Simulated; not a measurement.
Effect of 4 layers on CdTe

Base system: CdTe in the rock salt structure (space group Fm-3m, No. 225; a = 6.1252 Å). Axes: x, y, z lie along the cube axes.

Modification: a free-standing slab of 4 layers (8 atoms, 2 a layer) is cut normal to the z axis, with 15 Å of vacuum and the in-plane cell held at bulk.

Calculations: PBE (plane waves to 420 eV, PAW, no spin-orbit coupling). Γ-centred 11×11×1 mesh, Fermi–Dirac width 0.05 eV, for the changed cell.

```tsv
quantity	base	changed	shift
layer's space group (with vacuum)	–	P4/nmm (No. 129)	–
shortest interatomic distance	3.063 Å	2.940 Å	-0.1224 Å
band gap	zero	zero	–
excess energy per area of both faces (slab less bulk energy over the cell's area: twice a surface energy) (uncertain by up to 0.07 J/m²)	–	0.3 J/m²	–
thickness between the outermost nuclei	–	9.53 Å	–
change of the spacing d23 from its bulk value of 3.063 Å	–	+5.1 %	–
```

Slab and bulk use different k-meshes, which limits the precision of the excess energy. Whether these cells are dynamically stable was not tested. The final runs are not spin-polarised. This is not the structure that CdTe has at room temperature and ambient pressure.

The program is a quantum-chemistry and plane-wave code.
